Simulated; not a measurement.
Base system: MoS$_{2}$ (space group R3m, No. 160; a = 3.175 Å, c = 18.585 Å (hexagonal axes); layered, stacked along the Cartesian z axis).

Method: DFT with r2SCAN+rVV10, PAW potentials and a 500 eV plane-wave cutoff, spin-orbit coupling left out.

Base values:

| Property | Result |
|---|---|
| Gap character | indirect, T → k = (0.143, 0.476, -0.191) in the run's primitive reciprocal basis |
| Gap between the host's bands | 1.02 eV |

Now apply this change: electron doping at 2.0×10^21 cm⁻³ (0.108 per cell), with a uniform compensating background at fixed cell and a 300 K Fermi–Dirac width.

Question: What happens to the gap character?

Answer: The gap character goes from indirect, T → k = (0.143, 0.476, -0.191) in the run's primitive reciprocal basis to indirect, T → Γ–S₀ (56 % along).

Question: Predict the new Fermi level from band edge.

Answer: The Fermi level relative to the doped band's edge (positive inside the band; to 0.05 eV) is +0.15 eV.

Question: Estimate the effect on the gap between the host's bands.

Answer: The gap between the host's bands remains 1.02 eV.

Charged cell with a jellium background: band edges are those of the host's band count, energies are not comparable with the neutral cell, and many-body gap narrowing is missing. No phonon test of stability was made.
